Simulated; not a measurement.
**How far PBE and r2SCAN part for Al, biaxial strain −4.86 %, plane normal [111], relaxed out of plane**

Start from Al in the fcc (Cu type) structure (space group Fm-3m, No. 225; a = 4.041 Å; relaxed with 0.1 eV smearing). Axes: x, y, z lie along the cube axes.

(Cell as relaxed with PBE.)

Levels (PAW, earlier PAW set): PBE (420 eV, no spin-orbit coupling); r2SCAN (500 eV, no spin-orbit coupling).

Each level relaxes its own structure.

```tsv
base	PBE	r2SCAN
volume per atom	16.49 Å³	15.91 Å³
lattice parameter a	4.041 Å	3.992 Å
band gap	zero	zero
```

Modification: compressive biaxial strain of 4.86 % in the plane normal to [111], as in epitaxy on a mismatched substrate; the out-of-plane cell vector and the atoms relax.

| quantity | PBE | r2SCAN |
|---|---|---|
| shortest interatomic distance | 2.718 Å | ___ |
| out-of-plane strain | +4.38 % | ___ |
| mean in-plane stress (compression positive) | +9.2 GPa | ___ |

Problem. What does r2SCAN give?

Solution. 
- shortest interatomic distance, r2SCAN: 2.686 Å
- out-of-plane strain, r2SCAN: +3.77 %
- mean in-plane stress (compression positive), r2SCAN: +11.9 GPa

PBE's shortest interatomic distance lies 0.0326 Å above r2SCAN's (1.2 %); PBE's out-of-plane strain lies 0.61 % above r2SCAN's; PBE's in-plane stress lies 2.7 GPa below r2SCAN's. Neither level is exact; r2SCAN is the comparison here, not a measurement.

Whether these cells are dynamically stable was not tested.
